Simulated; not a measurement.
Given:

```
GaP
1.0
   -0.00917     2.71706     2.73335
    2.71706    -0.00917     2.73335
    2.70789     2.70789     0.00000
Ga P
1 1
Direct
  0.99955   0.99955   0.00045
  0.25045   0.25045   0.24955
```

Computed with r2SCAN with spin-orbit coupling, rigid bands (plane waves, PAW). Condition of this run: uniaxial stress along [110] of 1 GPa (compression positive) (the target of the relaxation). Cell: cell and atoms relaxed with r2SCAN, then loaded as said.

What conductivity effective mass do dilute electrons have at 300 K?

0.39 (x), 0.39 (y), 0.26 (z) mₑ.

What conductivity effective mass do dilute holes have at 300 K?

0.40 (x), 0.40 (y), 0.48 (z) mₑ, from the diagonal of the conductivity tensor along the cube axes. Its xy term is large under this stress, so x and y aren't principal axes: holes are much lighter along [110], the stress axis, than along [1-10].

And the band gap?

1.77 eV at this level; semilocal functionals usually fall short of the measured gap.

Rigid bands, one relaxation time for all states, no polarons.
